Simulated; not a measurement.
The parent structure is Sn (space group I4_1/amd, No. 141; a = 5.833 Å, c = 3.158 Å).

Perturbation: full substitution Sn → C, then cell and atoms are relaxed.

Levels (PAW, earlier PAW set): PBEsol (420 eV, spin-orbit coupling left out); r2SCAN (500 eV, no SOC).

The geometry is relaxed with PBEsol.

| Property | Result |
|---|---|
| PBEsol lowest conduction level above the VBM at special points | X 4.63 eV; U 5.56 eV; K 5.56 eV; Γ 5.57 eV |
| PBEsol width of the top valence band | 8.51 eV |
| PBEsol pressure | 0.00 GPa |
| PBEsol smallest direct gap | 5.57 eV |

With r2SCAN at the same geometry, the lowest conduction level above the VBM at special points goes from X 4.63 eV; U 5.56 eV; K 5.56 eV; Γ 5.57 eV to X 5.05 eV; U 6.02 eV; K 6.02 eV; Γ 5.91 eV; the width of the top valence band increases by 0.285 eV (8.51 eV → 8.80 eV); the pressure goes from zero to 2.54 GPa; the smallest direct gap rises by 0.34 eV, from 5.57 eV to 5.91 eV.

Single points use the geometry relaxed with PBEsol. Their cutoffs differ, which shifts pressures a little. No phonon test of stability was made. On relaxing, C left the parent's β-Sn structure and became diamond (Fd-3m, four bonds of 1.54 Å per atom), so all values here are those of diamond. Labels are those of the standard path for the cell's own space group.
